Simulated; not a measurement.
Start from Ba₂ZnN₂ (space group I4/mmm, No. 139; a = 4.1243 Å, c = 12.7942 Å).

Calculations: PBEsol (plane waves to 420 eV, PAW, without spin-orbit coupling).

Base values:

```
Item                Result
-------------  -----------
Gap character  direct at X
```

Now apply this change: 1.09 holes added to each cell, a density of 1.0×10^22 cm⁻³, with a uniform compensating background at fixed cell and a 300 K Fermi–Dirac width.

### Question
Estimate the effect on the Fermi level from band edge.

### Answer
The Fermi level relative to the doped band's edge (positive inside the band; to 0.05 eV) is +0.40 eV.

### Question
Estimate the effect on the gap character.

### Answer
The gap character remains direct at X.

### Question
Predict the new largest internal atomic displacement.

### Answer
The largest internal atomic displacement comes out as 0.035 Å.

Carriers are added with a uniform compensating background; total energy and stress of such cells depend on the potential's zero and are not compared; many-body gap narrowing is missing at this level. No phonon test of stability was made.

The program is a quantum-chemistry and plane-wave code.
